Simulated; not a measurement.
Base system: TiO2 in the rutile structure (space group P4_2/mnm, No. 136; a = 4.5912 Å, c = 2.9391 Å).

The change: every Ti is replaced by V; the structure is relaxed again.

Levels (PAW): PBEsol (420 eV, no spin-orbit coupling); r2SCAN (500 eV, no SOC).

The geometry is relaxed with PBEsol.

- PBEsol magnetic state: ferromagnetic
- PBEsol largest site moment: 0.79 μB
- PBEsol pressure: 0.0 GPa

**Question.** Predict the magnetic state, largest site moment and pressure from r2SCAN.

**Answer.** The magnetic state is still ferromagnetic; the largest site moment grows by 0.09 μB, from 0.79 μB to 0.88 μB; the pressure goes from zero to 2.9 GPa.

Other magnetic orders, which the real material may have, were not ruled out. Single points use the geometry relaxed with PBEsol. Their cutoffs differ, which shifts pressures a little. Stability against distortions was not tested. No Hubbard U is applied, and correlation can decide whether such a compound is a metal. Spin-polarised in the final run: PBEsol VO2 and r2SCAN VO2; the other runs are not.
